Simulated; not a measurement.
The parent structure is CsPbCl3 in the cubic perovskite structure (space group Pm-3m, No. 221; a = 5.736 Å). Axes: x, y, z lie along the cube axes.

The values are results of PBE (plane waves to 420 eV, PAW, without spin-orbit coupling), not measurements.

It is then changed as follows: the cell is stretched by 3.00 % along z with no lateral relaxation, atoms relaxed at fixed cell.

Question: Predict the stress tensor and what it implies for the stiffness.

Answer: Stress of the strained cell less that of the base (GPa, compression positive):
```
  -0.23    0.00    0.00
   0.00   -0.23    0.00
   0.00    0.00   -1.23
```

Then −Δσ_ii/ε with ε = 0.0300 gives secant stiffness values (nonlinear terms included at this strain): C33 ≈ 41 GPa.

As a check, the harmonic strain energy −½ V₀ Δσ:ε is 4.3 meV/atom; the computed energy rise is 4.6 meV/atom.

Stability against distortions was not tested. Many cubic perovskites are stable only at high temperature; tilts and polar distortions were not tested. This is not the structure that CsPbCl3 has at room temperature and ambient pressure.

The program is a first-principles code.
